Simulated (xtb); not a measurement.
xtb 6.7.1, GFN2-xTB: Co(NMe2)(amdMe)(OH2)2 (CC1[N](C)[Co](<-[OH2])(<-[OH2])([N](C)C)<-[N]=1C), charge 0, multiplicity 4, 31 atoms. The geometry is a generated start, not checked to be a minimum at this level.

```json
{
 "method": "GFN2-xTB",
 "--acc": "1 (default)",
 "--etemp (K)": "300 (default)",
 "detailed input (--input)": "none: ANC optimiser, Lindh (1995) Hessian, microcycle=20, maxdispl=1.0, hlow=0.01 (default)",
 "basis_functions": "73",
 "valence_electrons": "79"
}
```

Charge 0 and multiplicity 4 are set for this test and not shown to be the ground state. GFN-xTB has no spin term: --uhf 3 sets the occupations alone.

The structure is relaxed from this start with --opt LEVEL for the levels crude, sloppy, loose, lax, normal, tight, vtight, extreme, once each. Up to the end of the extreme run atoms move by at most 1.2 Å along an axis.

Question: Which level is enough to come within 5 meV of the tightest end point?

Answer: tight: 90 cycles against 148, ending 1.8 meV above.

| level | cycles | energy above the extreme run (meV) | gradient norm (eV/Å) |
|---|---|---|---|
| crude | 1 | 47 | 0.14 |
| sloppy | 1 | 47 | 0.14 |
| loose | 1 | 47 | 0.14 |
| lax | 2 | 46 | 0.054 |
| normal | 18 | 40 | 0.028 |
| tight | 90 | 1.8 | 0.0078 |
| vtight | 142 | under 0.01 | 0.0051 |
| extreme | 148 | — | 0.0015 |
